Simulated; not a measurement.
Defect: Se vacancy in Al2ZnSe4 (I-4), charge state +2. Computed with PBE, PAW (plane waves to 420 eV).

Cell of 56 host sites held at the relaxed PBE lattice; the Γ point alone; Fermi-Dirac width 0.01 eV, spin-restricted; finite-size errors left in. Static, classical nuclei. The charge state is imposed; whether it is stable for some Fermi level was not computed. Forms of the defect that were not tried may lie lower.

One image of a converged migration path:

```
CELL_PARAMETERS angstrom
     11.25226     0.00000     0.00000
      0.00000    11.25226     0.00000
      0.00000     0.00000    10.98356
ATOMIC_POSITIONS crystal
  Al 0.21895 0.98068 0.29027
  Al 0.26411 0.48262 0.25272
  Al 0.75448 0.99948 0.25360
  Al 0.74753 0.49940 0.25341
  Al 0.23262 0.28216 0.95655
  Al 0.25546 0.74626 0.00965
  Al 0.75102 0.25154 0.00912
  Al 0.75510 0.74790 0.00092
  Zn 0.99549 0.00784 0.99515
  Zn 0.98428 0.51074 0.99329
  Zn 0.53679 0.96833 0.97431
  Zn 0.50692 0.50460 0.99873
  Se 0.37970 0.62438 0.13632
  Se 0.87878 0.13204 0.13569
  Se 0.87679 0.63212 0.13863
  Se 0.39162 0.36512 0.38089
  Se 0.38290 0.87690 0.36486
  Se 0.88273 0.37321 0.36450
  Se 0.88385 0.87313 0.37216
  Se 0.15496 0.33104 0.14310
  Se 0.12963 0.88219 0.12611
  Se 0.62092 0.36962 0.13400
  Se 0.62984 0.86261 0.13767
  Se 0.11103 0.13091 0.38631
  Se 0.12653 0.61334 0.35904
  Se 0.61704 0.12507 0.36306
  Se 0.61929 0.62577 0.37266
  Al 0.99447 0.25038 0.74466
  Al 0.00397 0.74607 0.75033
  Al 0.50655 0.24810 0.74396
  Al 0.50004 0.75122 0.74778
  Al 0.99340 0.99616 0.51267
  Al 0.00089 0.49963 0.49569
  Al 0.50300 0.00190 0.50055
  Al 0.50633 0.49882 0.50709
  Zn 0.25471 0.25251 0.51500
  Zn 0.24994 0.74138 0.49348
  Zn 0.75006 0.24964 0.49447
  Zn 0.75195 0.74841 0.50288
  Se 0.12218 0.38391 0.63472
  Se 0.12920 0.87477 0.63059
  Se 0.63574 0.38024 0.63474
  Se 0.62628 0.88213 0.63154
  Se 0.13234 0.12419 0.85640
  Se 0.13362 0.62317 0.87732
  Se 0.63470 0.12888 0.87253
  Se 0.63453 0.62800 0.86595
  Se 0.37763 0.11381 0.63742
  Se 0.37504 0.61964 0.63135
  Se 0.86512 0.11764 0.63620
  Se 0.87830 0.61680 0.63118
  Se 0.38021 0.38697 0.85216
  Se 0.36961 0.87498 0.87334
  Se 0.86777 0.37299 0.87217
  Se 0.87278 0.87326 0.86814
```
Cell charge +2.

**Question.** Which atoms (counted from 1) feel the largest forces?

**Answer.** 
| atom | element | Fx | Fy | Fz (eV/Å) |
|---|---|---|---|---|
| 20 | Se | -0.34 | 0.31 | -0.10 |
| 10 | Zn | 0.11 | -0.11 | 0.09 |
| 1 | Al | -0.01 | -0.14 | 0.05 |
| 2 | Al | -0.05 | 0.08 | -0.02 |
| 5 | Al | -0.05 | 0.08 | 0.02 |
